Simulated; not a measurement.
Faces of MgB2 in 1x1 cells, as slabs relaxed from ideal cuts; for each face the lowest of the symmetric, stoichiometric cuts and spin starts that were computed. The slabs keep the symmetry of their cuts; real faces may buckle, or reconstruct in larger cells. No spin-orbit coupling, no Hubbard U.

Computed with PBE (plane waves to 420 eV, PAW).

| face | cell area (Å²) | outermost plane spacing of the ideal cut (Å) | γ unrelaxed (J/m²) | γ relaxed (J/m²) | work function, top face (eV) |
|---|---|---|---|---|---|
| (10-10) | 10.83 | 0.89 | 4.51 | 3.97 | [?] |
| (11-20) | 18.76 | 1.54 | 2.84 | [?] | 4.42 |
| (20-21) | 23.16 | 0.21 | 3.49 | [?] | 4.51 |

Problem. What belongs in the gaps?

Solution. 
- (10-10), work function, top face (eV): 5.38
- (11-20), γ relaxed (J/m²): 2.40
- (20-21), γ relaxed (J/m²): 2.85
